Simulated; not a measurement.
The reference is ZnSiP$_{2}$ in the chalcopyrite structure (space group I-42d, No. 122).

```
ZnSiP2
1.0
   -2.65320     2.65320     5.18990
    2.65320    -2.65320     5.18990
    2.65320     2.65320    -5.18990
Zn Si P
2 2 4
Direct
  0.00000   0.00000   0.00000
  0.75000   0.25000   0.50000
  0.50000   0.50000   0.00000
  0.25000   0.75000   0.50000
  0.87500   0.86208   0.48708
  0.13792   0.62500   0.01292
  0.37500   0.38792   0.51292
  0.61208   0.12500   0.98708
```

Cartesian axes are those of the cell as printed.

Computed with LDA, no SOC.

Strains are applied to the cell and any free atomic positions relax.

One change was made to it. Results:

```json
[
 {"quantity": "width of the top valence band", "base": "1.35 eV", "after": "1.26 eV"},
 {"quantity": "pressure (mean of the normal stresses, compression positive)", "base": "0.00 GPa", "after": "-1.43 GPa"},
 {"quantity": "gap character", "base": "direct at Γ", "after": "indirect, Γ → M–S (33 % along)"},
 {"quantity": "valence-band top at Γ (three highest levels, from the VBM)", "base": "0.00, -0.11, -0.11 eV", "after": "0.00, -0.04, -0.04 eV"}
]
```

### Question
Name the change that was made.
A. uniaxial strain ε_zz = +3.00 %
B. uniaxial strain ε_zz = +0.75 %
C. uniaxial strain ε_zz = +2.25 %
D. uniaxial strain ε_zz = +1.50 %

### Answer
D, uniaxial strain ε_zz = +1.50 %. For comparison, the valence-band top at Γ in the other runs: uniaxial strain ε_zz = +0.75 % gives 0.00, -0.08, -0.08 eV; uniaxial strain ε_zz = +2.25 % gives 0.00, 0.00, 0.00 eV; uniaxial strain ε_zz = +3.00 % gives 0.00, 0.00, -0.04 eV.

Whether these cells are dynamically stable was not tested.
